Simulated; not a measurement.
# A computed series for BN: response to strain

Consider BN in the zinc blende structure (space group F-43m, No. 216; a = 3.610 Å). Axes: x, y, z lie along the cube axes.

Strains are applied to the cell and any free atomic positions relax; under biaxial strain the out-of-plane vector relaxes too.

Method: r2SCAN, scalar-relativistic without spin-orbit coupling.

```json
[
 {"biaxial strain, plane normal [111], relaxed out of plane (%)": "0", "out-of-plane strain (%)": "0.00"},
 {"biaxial strain, plane normal [111], relaxed out of plane (%)": "0.42", "out-of-plane strain (%)": "-0.07"},
 {"biaxial strain, plane normal [111], relaxed out of plane (%)": "0.83", "out-of-plane strain (%)": "-0.13"},
 {"biaxial strain, plane normal [111], relaxed out of plane (%)": "1.25", "out-of-plane strain (%)": "-0.20"},
 {"biaxial strain, plane normal [111], relaxed out of plane (%)": "1.67", "out-of-plane strain (%)": "-0.26"},
 {"biaxial strain, plane normal [111], relaxed out of plane (%)": "2.08", "out-of-plane strain (%)": "?"},
 {"biaxial strain, plane normal [111], relaxed out of plane (%)": "2.5", "out-of-plane strain (%)": "-0.39"}
]
```

Fit ε⊥ = −νε + γε² (strains in %) to the rows shown and predict the withheld row.

Least squares on the printed values gives ν = 0.16 (the biaxial Poisson response) and γ = 0.002 (largest residual 0.00 %); this predicts -0.33 %, and the run gives -0.32 %, in agreement.

No phonon test of stability was made.
